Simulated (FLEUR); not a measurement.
FLEUR run on AlNi (Pm-3m, 2 atoms in the cell): self-consistent single point.

Computed with PBEsol, all-electron FLAPW (FLEUR), scalar-relativistic valence run with FLEUR.

```
CELL_PARAMETERS angstrom
      2.85971     0.00000     0.00000
      0.00000     2.85971     0.00000
      0.00000     0.00000     2.85971
ATOMIC_POSITIONS crystal
  Al 0.50000 0.50000 0.50000
  Ni 0.00000 0.00000 0.00000
```

Reference input (self-consistent single point, DFT, PBE, all-electron FLAPW (FLEUR), scalar-relativistic valence): Kmax = 4.6 1/bohr; GmaxXC = 18.4 1/bohr; xcFunctional = pbe; jspins = 1; l_soc = F; mode = gauss; fermiSmearingEnergy = 0.00499791 Htr; mesh (inpgen div1-3) = 15 15 15; inpgen gamma flag = false; Gmax = 18.4 1/bohr; numbands = 0; maxIterBroyd = 15. This run's input differs from it in these lines:

```diff
@@ -14,2 +14,3 @@
 &comp jspins=1 /
+&exco xctyp='PBEs' /
 &kpt div1=15 div2=15 div3=15 /
@@ -26,3 +27,3 @@
       <coreElectrons ctail="T" frcor="F" kcrel="0" coretail_lmax="0"/>
-      <xcFunctional name="pbe" relativisticCorrections="F"/>
+      <xcFunctional name="PBEs" relativisticCorrections="F"/>
       <magnetism jspins="1"/>
```

Output (repeated stretches shortened):

```
 Iteration:     1   Distance:      15.59683805 me/bohr^3
 Iteration:     2   Distance:      10.49448215 me/bohr^3
 Iteration:     3   Distance:       6.24824348 me/bohr^3
 Iteration:     4   Distance:       5.13533226 me/bohr^3
 Iteration:     5   Distance:       2.48016252 me/bohr^3
   [... 6 lines left out ...]
 Iteration:    12   Distance:       0.00054365 me/bohr^3
 Iteration:    13   Distance:       0.00030393 me/bohr^3
 Iteration:    14   Distance:       0.00012563 me/bohr^3
 Iteration:    15   Distance:       0.00000052 me/bohr^3
 Run finished successfully
 Stop message:
   Structural relaxation: Done

[file out, last iteration]
             iter=     16
[...]
          total density-effective poten   -2.7841086445E+03
          total charge density-energy d   -8.0540931593E+01
 Updated energy parameters for spin:           1
[...]
 fermi energy and band-weighting factors:

[...]
FERMIE:
          first approx. to ef    (T=0)  :   0.385832 htr   (energy of the highest occ. eigenvalue)
          number of occ. states  (T=0)  :       1132
          first approx. to seigv (T=0)  :  -8.251825 htr
          sum of weights of occ. states :   9.504296
          sum of semicore charge        :   0.000000 e
          fermi energy=   0.38556 har   work function= -10.49152 ev
          number of valence electrons=  19.00000
     band-weighting factor for spin=    1
   [... lines left out ...]
          total moment                 =     0.00000
 Direct bandgap for spin            1 :    3.0236846628710012E-002  Htr
 ---->    free energy=                     -1761.9509414266 htr
   [... lines left out ...]
      extrapolation for T->0
 ---->    total electron energy=           -1761.9509414266 htr
 ***** TOTAL FORCES ON ATOMS *****
 TOTAL FORCE FOR ATOM TYPE=  1  X=  2.702   Y=  2.702   Z=  2.702
                       FX_TOT= 0.000000 FY_TOT= 0.000000 FZ_TOT= 0.000000
 TOTAL FORCE FOR ATOM TYPE=  2  X=  0.000   Y=  0.000   Z=  0.000
                       FX_TOT= 0.000000 FY_TOT= 0.000000 FZ_TOT= 0.000000
 Structural relaxation: Done
```

The run converged in 15 iterations. FLEUR gives forces in its relaxation mode, with a further iteration, so its stop message speaks of a relaxation. 

The starting cell comes from a database of computed structures (which also holds hypothetical and non-ambient phases and stackings), without a prior relaxation at this level. Spin polarisation is off. With mode = gauss FLEUR prints a zero entropy term, so the energies that the log calls free energy and extrapolated to T->0 are both the internal energy at this smearing. Values depend on the basis (sphere radii, cutoffs, local orbitals), which need not be converged. The log's line on a gap gives a spacing of levels on this mesh, which the program prints for metals too.

Cost on one core of a shared machine: roughly 50 s.
